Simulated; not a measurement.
**How far PBE and r2SCAN part for InN, biaxial strain +2.40 %, plane normal [110], relaxed out of plane**

Consider InN in the zinc blende structure (space group F-43m, No. 216; a = 5.0494 Å). Axes: x, y, z lie along the cube axes.

(Cell as relaxed with PBE.)

Levels (PAW, earlier PAW set): PBE (420 eV, no spin-orbit coupling); r2SCAN (500 eV, no SOC).

Each level relaxes its own structure.

```tsv
base	PBE	r2SCAN
volume per atom	16.09 Å³	15.62 Å³
lattice parameter a	5.049 Å	5.000 Å
band gap	zero	zero
```

Now apply this change: tensile biaxial strain of 2.40 % in the plane normal to [110], as in epitaxy on a mismatched substrate; the out-of-plane cell vector and the atoms relax.

```tsv
quantity	PBE	r2SCAN
energy relative to the base (free energy F)	+13 meV/atom	+14 meV/atom
pressure (mean of the normal stresses, compression positive)	-3.5 GPa	-4.0 GPa
band gap	zero	zero
```

PBE's energy relative to the base lies 1.0 meV/atom below r2SCAN's; PBE's pressure lies 0.42 GPa above r2SCAN's; the two agree on the band gap. Neither level is exact; r2SCAN is the comparison here, not a measurement.

A biaxial case was relaxed in a doubled cell and then solved in the primitive one. Stability against distortions was not tested. The final runs are not spin-polarised. This is not the structure that InN has at room temperature and ambient pressure. The zero or small gap of InN can change with the level of theory.
